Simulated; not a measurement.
Unnamed-code run on SnO2 (Cmm2, 6 atoms in the cell): self-consistent single point.

Method of the run: PBE, PAW files (plane waves; the unnamed code).

The change in words: lattice scaled by 0.98; basis.ecutwfc: 420 eV → 840 eV. Reference geometry:
```
CELL_PARAMETERS angstrom
      4.72578     0.00000     0.00000
      0.00000     4.72578     0.00000
      0.00000     0.00000     3.18043
ATOMIC_POSITIONS crystal
  Sn 0.00000 0.00000 0.01572
  Sn 0.50000 0.50000 0.50000
  O  0.30700 0.30700 0.00000
  O  0.80700 0.19300 0.50000
  O  0.19300 0.80700 0.50000
  O  0.69300 0.69300 0.00000
```

Reference input (self-consistent single point, DFT, PBE, plane waves, PAW files): basis.ecutwfc = 420 eV; kpoints.mp_grid.grid = 5 5 8; hamiltonian.xc = pbe; hamiltonian.pseudopotentials = {kind: paw} (the program's default PAW files); scf.occupations.method = fermi_dirac; scf.occupations.width = 0.01 eV. This run's input differs from it in these lines:

Unnamed-code input:
```diff
@@ -3,14 +3,14 @@
   lattice:
-    - [4.72578000, 0.00000000, 0.00000000]
-    - [0.00000000, 4.72578000, 0.00000000]
-    - [0.00000000, 0.00000000, 3.18043000]
+    - [4.63126400, 0.00000000, 0.00000000]
+    - [0.00000000, 4.63126400, 0.00000000]
+    - [0.00000000, 0.00000000, 3.11682100]
   atoms:
-    - { symbol: Sn, position_ang: [0.00000000, 0.00000000, 0.04999954] }
-    - { symbol: Sn, position_ang: [2.36289000, 2.36289000, 1.59021500] }
-    - { symbol: O, position_ang: [1.45081446, 1.45081446, 0.00000000] }
-    - { symbol: O, position_ang: [3.81370446, 0.91207554, 1.59021500] }
-    - { symbol: O, position_ang: [0.91207554, 3.81370446, 1.59021500] }
-    - { symbol: O, position_ang: [3.27496554, 3.27496554, 0.00000000] }
+    - { symbol: Sn, position_ang: [0.00000000, 0.00000000, 0.04899954] }
+    - { symbol: Sn, position_ang: [2.31563200, 2.31563200, 1.55841050] }
+    - { symbol: O, position_ang: [1.42179805, 1.42179805, 0.00000000] }
+    - { symbol: O, position_ang: [3.73743005, 0.89383395, 1.55841050] }
+    - { symbol: O, position_ang: [0.89383395, 3.73743005, 1.55841050] }
+    - { symbol: O, position_ang: [3.20946595, 3.20946595, 0.00000000] }
 basis:
-  ecutwfc: 420.0
+  ecutwfc: 840.0
 kpoints:
```

Output, abridged:

```
SCF iter   1: F=—  HF=-14318.499911 eV  |F-HF|=—  |Δ(HF+E_count)|=         —  Δρ=9.15e-2  dr2=4.51e0  ethr=3.10e-3  ⟨swp⟩=6.2  Hψ=6422  notcnv=0
all-band conjugate gradients solve this SCF's bands
preconditioner: auto → Resta (q_TF=auto, 2.616 Å⁻¹)
SCF iter   2: F=—  HF=-14317.472157 eV  |F-HF|=—  |Δ(HF+E_count)|=    1.03e0  Δρ=3.91e-2  dr2=5.56e-1  ethr=3.10e-3  ⟨swp⟩=2.1  Hψ=2680  notcnv=0  defer=77
   [... lines left out ...]
SCF iter   6: F=—  HF=-14317.432378 eV  |F-HF|=—  |Δ(HF+E_count)|=   4.40e-4  Δρ=1.59e-4  dr2=1.29e-5  ethr=6.20e-7  ⟨swp⟩=2.0  Hψ=2275  notcnv=0  defer=77
SCF iter   7: F=—  HF=-14317.432342 eV  |F-HF|=—  |Δ(HF+E_count)|=   3.66e-5  Δρ=1.53e-4  dr2=1.20e-5  ethr=2.49e-8  ⟨swp⟩=2.0  Hψ=2160  notcnv=0  defer=77
SCF iter   8: F=—  HF=-14317.432340 eV  |F-HF|=—  |Δ(HF+E_count)|=   1.87e-6  Δρ=2.98e-5  dr2=4.95e-7  ethr=2.30e-8  ⟨swp⟩=2.0  Hψ=1733  notcnv=0  defer=77
SCF iter   9: F=-14317.432340 eV  HF=-14317.432340 eV  |F-HF|=4.78e-9  |Δ(HF+E_count)|=   1.02e-7  Δρ=3.53e-6  dr2=7.08e-9  ethr=1.92e-10  ⟨swp⟩=12.5  Hψ=7267  notcnv=0
SCF 1 converged in 9 iterations: F = -14317.432340 eV  dr2 = 7.08e-9
Free energy (F): -14317.432340 eV
Internal energy: -14317.432340 eV  (E = F + TS)
E sigma→0 (E₀):  -14317.432340 eV
Fermi energy:    11.660101 eV
--- Forces (eV/Å), atoms counted from 1 ---
  atom   1  Sn     0.00000000     0.00000000    -1.40021985
  atom   2  Sn     0.00000000    -0.00000000     0.02205457
  atom   3  O     -0.39687911    -0.39687911    -0.00260582
  atom   4  O     -0.44499907     0.44499907     0.69169091
  atom   5  O      0.44499907    -0.44499907     0.69169091
  atom   6  O      0.39687911     0.39687911    -0.00260582
--- Stress (GPa, compression-positive) ---
       26.808033      -0.264092      -0.000000
       -0.264092      26.808033      -0.000000
       -0.000000      -0.000000      35.129944
  P = ⅓ Tr σ = 29.5820 GPa (295.820 kbar)
  The stress holds the Pulay correction. Without it, at fixed plane waves, as pw.x and ABINIT print it: P = 29.5675 GPa
```

The run converged in 9 iterations. Against the reference run the free energy goes up by 87.6 meV/atom, the pressure goes from 12.89 to 29.58 GPa, the largest force goes from 1.126 to 1.400 eV/Å and the gap on the mesh goes from 1.362 to 2.101 eV.

The starting cell has typed, rounded lattice constants, without a prior relaxation at this level. Its lattice was rescaled by up to half a per cent. One atom was moved a little off its site on purpose. For this run, on top of that: lattice scaled by 0.98. Forces in this geometry exceed 1 eV/Å. The unnamed code's pressure includes its estimate of the finite-basis (Pulay) stress.
